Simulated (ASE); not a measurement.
BeS (zinc blende), cell Be32S32, started from the crystal [in the run: it stayed crystalline; mean temperature 1570 K (target 1500 K)]; MD at a mean temperature of 1570 K and a mean pressure of 0.1 GPa, 2.3 ps sampled (in preparation the cell's shape was held).

Q: What coordination of Be (bonds up to Be-S 3.06 Å); first peak of g(S-S); first peak of g(Be-Be) does ASE with the machine-learned potential CHGNet 0.3.0 give?

A: 
| Quantity | Result |
|---|---|
| coordination of Be (bonds up to Be-S 3.06 Å) | 3.99 (4-fold 98 %) |
| first peak of g(S-S) | 3.48 Å, height 4.4 |
| first peak of g(Be-Be) | 3.51 Å, height 3.3 |
